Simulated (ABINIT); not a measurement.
## Short convergence ladders for CaAlSiH (P3m1, 4 atoms in the cell)

```yaml
crystal:
  lattice:
    - [4.13085, 0.00000, 0.00000]
    - [-2.06542, 3.57742, 0.00000]
    - [0.00000, 0.00000, 4.68414]
  atoms:
    - { symbol: Ca, position: [0.00000, 0.00000, 0.01059] }
    - { symbol: Al, position: [0.66667, 0.33333, 0.45711] }
    - { symbol: Si, position: [0.33333, 0.66667, 0.56589] }
    - { symbol: H, position: [0.66667, 0.33333, 0.08378] }
```

Base method: PBEsol, norm-conserving pseudopotentials (PseudoDojo nc-sr-04 PBEsol standard) (plane waves; ABINIT).

Base settings: pseudos = [Ca.upf, Al.upf, Si.upf, H.upf]; ecut = 72 Ry; ixc = -116133; occopt = 3; tsmear = 0.00036749 Ha; ngkpt = 3 3 2; nshiftk = 1; shiftk = 0 0 0; potentials = PseudoDojo nc-sr-04 PBEsol standard; nband = 14.

The count of work is k-points × plane waves × bands × iterations; it is no time. 

**The cutoff for other potential files**

Level: DFT, PBEsol, plane waves, PAW (JTH v2.0 PBE PAW, files made for PBE).

In this ladder: pseudos = [Ca.GGA_PBE-JTH.xml, Al.GGA_PBE-JTH.xml, Si.GGA_PBE-JTH.xml, H.GGA_PBE-JTH.xml]; potentials = JTH v2.0 PBE PAW; pawxcdev = 0. Moved along: pawecutdg.

The second cell is the first with its lattice scaled by 0.98.

The mesh stays at the base's, so the ladder's end is converged at best in this setting alone.

Only quantities that move along the ladder and can be compared are tabulated; the gap is left out on so coarse a mesh.

| ecut | free energy less the last step's (meV/atom) | energy of the compressed cell less the first (meV/atom) | pressure (GPa) | largest difference of a force vector from the last step's (eV/Å) | count of work / last |
|---|---|---|---|---|---|
| 28 Ry | 22.66 | 7.22 | -1.43 | 0.019 | 0.068 |
| 32 Ry | 11.46 | 7.82 | -1.33 | 0.007 | 0.094 |
| 42 Ry | 1.84 | 7.49 | -0.96 | 0.001 | 0.19 |
| 52 Ry | 0.94 | 7.49 | -0.94 | 0.001 | 0.20 |
| 60 Ry | 0.40 | 7.51 | -0.93 | 0.001 | 0.34 |
| 72 Ry | 0.20 | 7.51 | -0.91 | 0.000 | 0.32 |
| 90 Ry | 0.06 | 7.51 | -0.92 | 0.000 | 0.76 |
| 120 Ry | 0.00 | 7.51 | -0.91 | 0.000 | 1.0 |

Coarsest ecut that holds the forces within 0.01 eV/Å of the last step, with all finer ones: 32 Ry, at 0.094 of the last step's count of work; the step before is off by 0.019 eV/Å.

Coarsest ecut that holds the free energy within 5 meV/atom of the last step, with all finer ones: 42 Ry, at 0.19 of the last step's count of work; the step before is off by 11 meV/atom.

Coarsest ecut that holds the pressure within 0.2 GPa of the last step, with all finer ones: 42 Ry, at 0.19 of the last step's count of work; the step before is off by 0.42 GPa.

The energy difference between the two cells stays within 1 meV/atom of the last step's from 28 Ry on, the total only from 52 Ry on: much of the error is common to both cells and cancels.

**The relaxed cell against the cutoff**

On CaAlSiH (P3m1, 4 atoms in the cell): atoms on their sites.

In this ladder: ionmov = 2; ntime = 40; tolmxf = 0.0001 Ha/bohr; optcell = 2; dilatmx = 1.08; ecutsm = 0.5 Ha.

The mesh stays at the base's, so the ladder's end is converged at best in this setting alone.

Only quantities that move along the ladder and can be compared are tabulated; the gap is left out on so coarse a mesh.

```tsv
ecut	relaxed volume (Å³/atom)	relaxation steps
36 Ry	16.882	21
44 Ry	17.010	11
50 Ry	16.891	14
62 Ry	16.908	15
72 Ry	16.905	14
86 Ry	16.906	14
108 Ry	16.906	14
144 Ry	16.905	14
```

Coarsest ecut that holds the relaxed volume within 0.085 Å³/atom of the last step, with all finer ones: 50 Ry; the step before is off by 0.11 Å³/atom.

On the base run: the starting cell comes from a database of computed structures (which also holds hypothetical and non-ambient phases and stackings), without a prior relaxation at this level. Its lattice was rescaled by up to half a per cent. One atom was moved a little off its site on purpose.
